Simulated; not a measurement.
Defect: interstitial O in tetragonal SrTiO3, charge state -2. Computed with PBE, PAW (plane waves to 420 eV).

Settings: 80 host sites, the relaxed PBE lattice, one k-point at (0.250, 0.250, 0.250), smearing 0.01 eV, spin-restricted, no image-charge correction. No zero-point or tunnelling terms. The charge state is imposed; whether it is stable for some Fermi level was not computed. Sites that were not tried may lie lower.

Barriers: single points on a 2×2×2 k-point mesh shifted by half a step at the bands' geometries.

Relaxed starting cell (atoms counted from 1):

```xyz
81
Lattice="11.1106 0.0000 0.0000 0.0000 11.1106 0.0000 0.0000 0.0000 7.8936" Properties=species:S:1:pos:R:3 pbc="T T T"
Sr     2.7038     0.0368     1.9705
Sr     2.8355     5.5390     1.9909
Sr     8.3120    -0.1070     1.9990
Sr     8.3948     5.4532     1.8654
Sr     0.0141     2.7378     1.9717
Sr    -0.0909     8.3330     1.9862
Sr     5.5166     2.8502     1.9866
Sr     5.3864     8.4742     1.8644
Ti    -0.0561     0.0045    -0.0318
Ti    -0.0175     5.5347    -0.0562
Ti     5.5004     0.0472    -0.0428
Ti     5.5199     5.5638    -0.0103
Ti     2.7460     2.8031    -0.0356
Ti     2.6707     8.3089    -0.0402
Ti     8.2959     2.7130    -0.0492
Ti     8.2750     8.3144    -0.0086
O      2.7938     2.7228     1.9886
O      2.7965     8.3369     1.9957
O      8.3953     2.7650     2.0018
O      8.5450     8.4765     1.9210
O      0.0085     0.0442     1.9869
O     -0.0214     5.5594     2.0038
O      5.5207     0.0208     1.9991
O      5.3697     5.3664     1.9283
O      1.2579     4.0129     0.0621
O      1.2556     9.5635     0.0528
O      6.8747     4.0217     0.0467
O      6.8137     9.6068     0.0433
O      1.5671     1.2337     0.0140
O      1.5526     6.7887     0.0353
O      7.1284     1.2323     0.0464
O      7.0777     6.8143    -0.0073
O      3.9756     4.2656     0.0065
O      4.0349     9.8914    -0.0080
O      9.6526     4.2668    -0.0123
O      9.6307     9.9269     0.0060
O      4.3578     1.5508    -0.0135
O      4.2926     7.0870    -0.0040
O      9.9066     1.5532    -0.0114
O      9.8829     7.0349    -0.0081
Sr     0.0136     2.7398     5.8786
Sr    -0.1064     8.3368     5.8635
Sr     5.5215     2.8421     5.8559
Sr     5.3993     8.4693     6.0081
Sr     2.7018     0.0434     5.8780
Sr     2.8475     5.5413     5.8566
Sr     8.3103    -0.0915     5.8642
Sr     8.3893     5.4487     5.9778
Ti     2.7969     2.8244     3.9103
Ti     2.7197     8.3386     3.9071
Ti     8.3066     2.7492     3.8965
Ti     8.0758     8.1030     3.9237
Ti    -0.0583    -0.0296     3.9159
Ti    -0.0317     5.5225     3.8966
Ti     5.4941    -0.0008     3.9084
Ti     5.7617     5.7944     3.9209
O      0.0570    -0.0007     5.9394
O      0.0564     5.5428     5.9374
O      5.6072     0.0116     5.9394
O      5.4136     5.3469     5.9999
O      2.7313     2.7711     5.9408
O      2.7395     8.3421     5.9422
O      8.3100     2.7649     5.9406
O      8.5005     8.5051     6.0011
O      4.0938     1.2960     4.0087
O      4.1659     6.9145     3.9832
O      9.6295     1.3122     4.0044
O      9.5927     6.8284     3.9907
O      4.2081     4.0484     3.9641
O      4.2195     9.6824     3.9840
O      9.8414     4.0610     3.9878
O      9.8448     9.6802     3.9569
O      1.3042     1.4837     3.9591
O      1.3113     7.0433     3.9471
O      6.8660     1.4757     3.9341
O      6.8907     6.9847     5.0140
O      1.4760     4.2735     3.9325
O      1.4949     9.8110     3.9402
O      7.0690     4.2931     3.9420
O      6.9838     9.7195     3.9372
O      6.8910     6.9850     2.8362
```
Cell charge -2.

End state 1 differs by these moves (Å; atoms that move under 0.15 Å are left out):

```json
[
 {"atom": "2", "element": "Sr", "Δx": "-0.23", "Δy": "0.05", "Δz": "-0.07"},
 {"atom": "4", "element": "Sr", "Δx": "0.12", "Δy": "0.10", "Δz": "0.07"},
 {"atom": "7", "element": "Sr", "Δx": "0.09", "Δy": "-0.25", "Δz": "-0.02"},
 {"atom": "8", "element": "Sr", "Δx": "0.13", "Δy": "0.05", "Δz": "0.09"},
 {"atom": "12", "element": "Ti", "Δx": "0.04", "Δy": "-0.01", "Δz": "0.22"},
 {"atom": "18", "element": "O", "Δx": "-0.16", "Δy": "0.04", "Δz": "0.02"},
 {"atom": "20", "element": "O", "Δx": "-0.24", "Δy": "-0.11", "Δz": "0.09"},
 {"atom": "24", "element": "O", "Δx": "-0.59", "Δy": "-0.60", "Δz": "0.02"},
 {"atom": "31", "element": "O", "Δx": "-0.12", "Δy": "0.06", "Δz": "-0.07"},
 {"atom": "32", "element": "O", "Δx": "0.05", "Δy": "0.10", "Δz": "-0.23"},
 {"atom": "33", "element": "O", "Δx": "-0.03", "Δy": "-0.07", "Δz": "-0.24"},
 {"atom": "37", "element": "O", "Δx": "-0.13", "Δy": "-0.10", "Δz": "0.07"},
 {"atom": "38", "element": "O", "Δx": "-0.06", "Δy": "-0.05", "Δz": "0.21"},
 {"atom": "44", "element": "Sr", "Δx": "0.16", "Δy": "-0.28", "Δz": "-0.07"},
 {"atom": "48", "element": "Sr", "Δx": "-0.20", "Δy": "0.12", "Δz": "-0.15"},
 {"atom": "52", "element": "Ti", "Δx": "0.22", "Δy": "0.21", "Δz": "-0.01"},
 {"atom": "56", "element": "Ti", "Δx": "-0.21", "Δy": "-0.23", "Δz": "-0.43"},
 {"atom": "58", "element": "O", "Δx": "-0.16", "Δy": "-0.01", "Δz": "0.00"},
 {"atom": "60", "element": "O", "Δx": "0.12", "Δy": "0.22", "Δz": "0.14"},
 {"atom": "61", "element": "O", "Δx": "-0.12", "Δy": "-0.19", "Δz": "0.00"},
 {"atom": "62", "element": "O", "Δx": "0.14", "Δy": "-0.07", "Δz": "0.01"},
 {"atom": "66", "element": "O", "Δx": "-0.06", "Δy": "-0.08", "Δz": "-0.15"},
 {"atom": "69", "element": "O", "Δx": "-0.04", "Δy": "-0.04", "Δz": "0.24"},
 {"atom": "76", "element": "O", "Δx": "0.03", "Δy": "0.11", "Δz": "-0.81"},
 {"atom": "80", "element": "O", "Δx": "0.06", "Δy": "0.14", "Δz": "0.06"},
 {"atom": "81", "element": "O", "Δx": "-0.56", "Δy": "-0.64", "Δz": "-0.89"}
]
```

**Question.** What is the computed forward and backward barriers to end state 1 (PBE, PAW)?

**Answer.** forward 0.67 eV, backward 0.60 eV; at the saddle point atom 81 has neighbours 2 O at 2.34; Sr at 2.30, Sr at 2.32; Ti at 1.81 Å. The check of the saddle point's order was inconclusive.
